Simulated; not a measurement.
BP under a change: uniaxial strain ε_zz = +0.50 %

The parent structure is BP in the zinc blende structure (space group F-43m, No. 216; a = 4.520 Å). Axes: x, y, z lie along the cube axes.

It is then changed as follows: uniaxial strain ε_zz = +0.50 %, all other strain components held at zero, atoms relaxed at fixed cell.

Computed with an electronic-structure code, PBEsol, PAW, cutoff 420 eV, spin-orbit coupling left out. Settings: 13×13×13 k-points, 0.05 eV Fermi–Dirac smearing.

```tsv
quantity	base	changed	shift
volume per atom	11.54 Å³	11.60 Å³	+0.06 Å³
space group	F-43m (No. 216)	I-4m2 (No. 119)	–
shortest interatomic distance	3.699 bohr	3.705 bohr	+0.006 bohr
energy relative to the base (free energy F)	0 meV/atom	+0.3 meV/atom	+0.3 meV/atom
band gap	1.11 eV	1.10 eV	-0.01 eV
gap character	–	indirect, Γ → Γ–X (78 % along)	–
smallest direct gap	3.38 eV	3.35 eV	-0.03 eV
electron mass	1.3 mₑ along k, 0.22 mₑ across (off the special points)	1.3 mₑ along k, 0.22 mₑ across (off the special points)	–
valence-band top at Γ (three highest levels, from the VBM)	0.00, 0.00, 0.00 eV	0.00, 0.00, -0.05 eV	–
valley order (the lowest conduction-band minima on the path, energy above the VBM, named in the base's zone)	a point along ⟨100⟩, about 1.2 Å⁻¹ from Γ 1.11 eV	a point along [010], about 1.1 Å⁻¹ from Γ 1.10 eV; a point along [001], about 1.2 Å⁻¹ from Γ 1.15 eV	–
stress (xx, yy, zz, yz, xz, xy; compression positive)	–	(-0.40, -0.40, -1.73, 0.00, 0.00, 0.00) GPa	–
```

The conduction-band minima are taken at sampled points of the path, which lie further apart in the strained cell, so the small shifts of the gap and of the valley's position are not resolved. Effective masses come from finite differences of ±0.01 Å⁻¹. Along k means along the line from Γ to the band edge. Whether these cells are dynamically stable was not tested. Labels are those of the standard path for the cell's own space group.
